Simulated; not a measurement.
Substrate model: beta-cristobalite SiO2(100) with geminal silanols, 2x2 cell, lowest Si atoms H-capped and held; cell 10.3 x 10.3 Å; in-plane lattice constant set by hand; about 5 Å thick over the host's atoms, 20 atoms held. Calculation: PBE-D3(BJ) (plane waves to 420 eV, PAW). k mesh 1 x 1 x 1. The slab states were run without spin polarisation. No Hubbard U. Slab thickness, cell and mesh are as stated and are not converged limits. All energies are electronic energies at 0 K, without vibrations. Each state was relaxed from one prepared geometry.

One TiCl4 a cell is brought to beta-cristobalite SiO2(100) with geminal silanols. Relaxed result near the molecule:

| atom | x (Å) | y (Å) | z (Å) |
|---|---|---|---|
| H(37) | 1.498 | 9.583 | 7.205 |
| H(47) | 6.540 | 9.658 | 7.279 |
| O(50) | 4.107 | 5.934 | 6.748 |
| H(51) | 3.180 | 5.606 | 6.530 |
| Ti(a0) | 4.112 | 6.689 | 8.912 |
| Cl(a1) | 2.166 | 7.624 | 8.358 |
| Cl(a2) | 6.038 | 7.670 | 8.344 |
| Cl(a3) | 4.100 | 4.511 | 9.351 |
| Cl(a4) | 4.123 | 7.369 | 11.002 |

Task: What is the adsorption energy against the free TiCl4 and the slab before, and how much of it is dispersion?

Result: -0.69 eV (negative: bound); the D3 term gives -0.55 eV of it. Bonds to the surface: O(50)-Ti(a0) 2.29 Å.

The cristobalite slab is an idealised model of a hydroxylated silica surface, not a relaxed bulk phase.
